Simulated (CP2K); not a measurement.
## Predicting one run from its neighbours: the energy against the mesh, AlN (R3m, 2 atoms in the cell)

```xyz
2
Lattice="3.1126 0.0000 0.0000 1.5563 2.6956 0.0000 1.5563 0.8985 2.5414" Properties=species:S:1:pos:R:3 pbc="T T T"
Al     0.0408     0.0236     0.0167
N      1.5563     0.8985     0.6354
```

Method of the run: PBEsol, GPW, DZVP-MOLOPT-SR-GTH basis, GTH-PBE potentials (GTH_POTENTIALS) (CP2K).

Base settings: CUTOFF = 400 Ry; REL_CUTOFF = 60 Ry; SMEAR/METHOD = FERMI_DIRAC; ELECTRONIC_TEMPERATURE = 580.23 K; KPOINTS/SCHEME = MONKHORST-PACK 4 4 4; GAMMA_CENTERED = T; XC_FUNCTIONAL = PBE:PBESOL; Al/BASIS_SET = DZVP-MOLOPT-SR-GTH-q3; Al/POTENTIAL = GTH-PBE-q3; N/BASIS_SET = DZVP-MOLOPT-SR-GTH-q5.

The last step of the ladder, which sets the zero, is KPOINTS/SCHEME = MONKHORST-PACK 17 17 17.

The starting cell has typed, rounded lattice constants, without a prior relaxation at this level. Its lattice was rescaled by up to half a per cent. One atom was moved a little off its site on purpose. Values carry the incompleteness of an atom-centred basis. The potentials were made for another functional than the one used.

In a gapped crystal the sum over the mesh converges exponentially with the size of the supercell that the mesh stands for: ln(ΔF) = a + b·N.

| KPOINTS/SCHEME | divisions along the first axis | F less the last step's (meV/atom) | ln of it |
|---|---|---|---|
| MONKHORST-PACK 3 3 3 | 3 | 107.58 | 4.678 |
| MONKHORST-PACK 4 4 4 | 4 | 20.47 | 3.019 |
| MONKHORST-PACK 5 5 5 | 5 | 4.42 | 1.486 |
| MONKHORST-PACK 6 6 6 | 6 | ? | ? |
| MONKHORST-PACK 7 7 7 | 7 | 0.28 | -1.273 |

### Question
Fit the line to the 4 rows given and predict the withheld one.

### Answer
Means: x̄ = 4.7500, ȳ = 1.9775. Σ(x − x̄)(y − ȳ) = -12.94 and Σ(x − x̄)² = 8.750, so b = -1.479 and a = ȳ − b·x̄ = 9.0028; each further division cuts the miss by a factor of 4.4. The largest residual of the fitted rows is 0.12. At x = 6 the line gives 0.129, that is 1.14 meV/atom. The run gave 1.08 meV/atom, a miss of 0.06 meV/atom (6 %). The table is a window of a longer ladder. The rows were chosen because the form fits them, the withheld one included, so this shows the method and is no test of the form.

Left out of this page: 8 runs of the series outside the window shown, repeating another row's setting, or not comparable.
